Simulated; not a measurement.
The Bader charge of O in a series of structures.

Cell A: Ag2O (Pn-3m), 6 atoms in the cell; metallic (partly filled levels) with PBE, k-point mesh 8×8×8 on the run's own vectors.
Ag2O is modelled in the cubic space group Pn-3m, origin choice 1 (No. 224), Pearson symbol cP6. Conventional cell: a = b = c = 4.812 Å, α = β = γ = 90.00°. Ag on 4c sees 2 O at 2.084 Å (linear). O on 2a is coordinated by 4 Ag at 2.084 Å (tetrahedral). (Neighbours: up to the widest gap in distance over summed covalent radii, below 1.35, at either atom; cation-cation and far metal-metal contacts left out.)

Cell B: ZnO (wurtzite, P6₃mc), 4 atoms in the cell, k-point mesh 12×12×8 on the run's own vectors.
ZnO has the hexagonal space group P6₃mc (No. 186), the wurtzite structure, Pearson symbol hP4. Cell: a = b = 3.279 Å, c = 5.294 Å, α = β = 90.00°, γ = 120.00°. Zn on 2b has 4 O at 1.999–2.007 Å (tetrahedral). O on 2b is coordinated by 4 Zn at 1.999–2.007 Å (tetrahedral). (Neighbours: up to the widest gap in distance over summed covalent radii, below 1.35, at either atom; cation-cation and far metal-metal contacts left out.)

Plane-wave PAW calculations with the program, its default PAW set, cutoff 420 eV. The structures are at rest with PBE. Neutral cells; Fermi-Dirac smearing of at most 0.05 eV in the solids, energies taken to zero width. Cells are local rest points, mostly with their start's symmetry. A dispersion term ran beside these levels; it doesn't touch the electrons. Electrons of density maxima off the nuclei are shared among the atoms. Mean over the atoms, with the range where they differ; positive means electrons lost.

**Question.** What does PBE give for the Bader charge of O of each cell (e)?

**Answer.** 
| cell | PBE |
|---|---|
| A | -0.95 |
| B | -1.21 |

With PBE the value of A exceeds that of B by 0.26 e.
